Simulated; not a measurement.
## Cd(GaSe2)2: band gap against strain

Cd(GaSe2)2 (I-4, 25.251 Å³/atom and stress up to 0.01 GPa in the relaxed cell, c along z) under a strain ε along a (axis x), the other axes held. PBEsol in a plane-wave DFT program (PAW, default set), 420 eV, 8×8×8 Γ-centred mesh, Fermi-Dirac smearing 0.05 eV; ions are relaxed, or left where forces stay under 0.02 eV/Å, within the symmetry of each cell. Gaps are the smallest over the k-mesh and a band path, without spin-orbit coupling; in all rows the valence edge lies at Γ and the conduction edge at Γ.

Here s stands for strain and Eg for gap.

```csv
strain (%),gap (eV)
0.00,1.366
0.75,1.345
1.50,1.324
2.25,1.301
3.00,?
```

Q: Using a straight line, estimate the missing Eg at s = 3.00 from the other rows, showing the fit.

A: Means: s 1.1250, Eg 1.3340. About the means, the sum of products is -0.081000 and the sum of squares of s is 2.8125; the slope is their ratio. Least squares gives Eg = 1.3664 - 0.02880·s. Residuals (row less fit): -0.0004, 0.0002, 0.0008, -0.0006; standard error 0.0008 (degrees of freedom: 2). Over these rows the gap moves by -2.88 ± 0.05 eV per unit strain. At the withheld row, Eg = 1.3664 - 0.02880 × 3.00 = 1.2800 eV. The calculation gives 1.277 eV, 0.0030 eV below the prediction (3.4 % of the range of Eg in the table). The row lies outside the fitted rows, so this is an extrapolation. From the scatter of the fitted rows alone, a prediction at this place has a standard error of 0.0012 eV, so the miss is 2.5 times that.

The start is a measured cell from the literature; how it stands against other phases or cation orders wasn't checked. Spin-orbit coupling is left out, which can shift this property for Cd(GaSe2)2. Rows are the converged runs of the series near zero and its far end; series whose fitted rows scatter by over a few per cent of the range, as at a crossing or softening among them, aren't shown in this form, nor equations of state whose B0' disagrees with the runs' pressures. Most that stay on the fit to the last digits aren't either.
